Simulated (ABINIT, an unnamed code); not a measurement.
An unnamed-code input for a self-consistent single point of PdIn (P1, 2 atoms in the cell) (DFT, PBE, plane waves, PAW files):

Unnamed-code input:
```yaml
# PdIn
crystal:
  lattice:
    - [3.185000, 0.000000, 0.000000]
    - [0.000000, 3.185000, 0.000000]
    - [0.000000, 0.000000, 3.185000]
  atoms:
    - { symbol: In, position: [0.501301, 0.498359, 0.493466] }
    - { symbol: Pd, position: [-0.001301, 0.001641, 0.006534] }
kpoints:
  mp_grid: { grid: [8, 8, 8] }
hamiltonian:
  xc: pbe
  pseudopotentials: { paw: { folder: ./paw }, kind: paw }
scf:
  occupations: { method: gaussian, width: 0.01 Ry }
output:
  forces: true
  eigenvalues: true
  stress: true
```

Problem. Write the same calculation as an input for ABINIT.

Solution. This is the input that was run; spellings and numerical settings could be chosen otherwise.

```
# PdIn, JTH v2.0 PBE PAW
pp_dirpath "./"
pseudos "In.GGA_PBE-JTH.xml, Pd.GGA_PBE-JTH.xml"
acell 3*1.0 Angstrom
rprim
         3.1850000000    0.0000000000    0.0000000000
         0.0000000000    3.1850000000    0.0000000000
         0.0000000000    0.0000000000    3.1850000000
natom 2
ntypat 2
znucl 49 46
typat 1 2
xred
         0.5013010000    0.4983590000    0.4934660000
         0.9986990000    0.0016410000    0.0065340000
ecut 24 Ha
pawecutdg 48 Ha
ixc 11
occopt 7
tsmear 0.00499791
nband 22
kptopt 1
ngkpt 8 8 8
nshiftk 1
shiftk 0 0 0
nstep 50
tolvrs 1.0e-12
prtwf 0
prtden 0
enunit 2
```

Basis, cutoffs, solver keys and any potentials are the target program's own. This input uses DFT, PBE, plane waves, PAW (JTH v2.0 PBE PAW). The width in Ry is rounded to four decimals.

The starting cell has typed, rounded lattice constants, without a prior relaxation at this level. Its atoms were displaced at random from the sites of space group no. 221. For this run, on top of that: lattice scaled by 0.98.
